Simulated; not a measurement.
The parent structure is Cu3N (space group Pm-3m, No. 221; a = 3.827 Å). Axes: x, y, z lie along the cube axes.

All numbers come from PBE/PAW, no SOC.

Before the change:

| Quantity | Result |
|---|---|
| Smallest direct gap | 0.75 eV |
| Pressure | 0.00 GPa |
| Valley order | M along ⟨110⟩ 0.22 eV; Γ 0.97 eV; X along ⟨100⟩ 1.52 eV |

The change: tensor shear ε_xy = +0.33 % (engineering shear γ = 0.0066), atoms relaxed at fixed cell.

Question: Predict the new smallest direct gap, pressure, valley order and electron mass.

Answer: The smallest direct gap stays 0.75 eV; the pressure (mean of the normal stresses, compression positive) is still 0.00 GPa; the valley order (the lowest conduction-band minima on the path, energy above the VBM, named in the base's zone) goes from M along ⟨110⟩ 0.22 eV; Γ 0.97 eV; X along ⟨100⟩ 1.52 eV to M along [101] 0.21 eV; M along [110] 0.21 eV; Γ 0.95 eV; the electron mass comes out as 2.4 mₑ along y, 0.15 mₑ across (at M along [101]; the equivalent valley along [011] has its heavy mass along x).

The cells carry an imposed strain or load. Effective masses come from finite differences of ±0.01 Å⁻¹. No phonon test of stability was made. The final runs are not spin-polarised. A zero or small gap of Cu3N can be the functional's error rather than a property of the material.
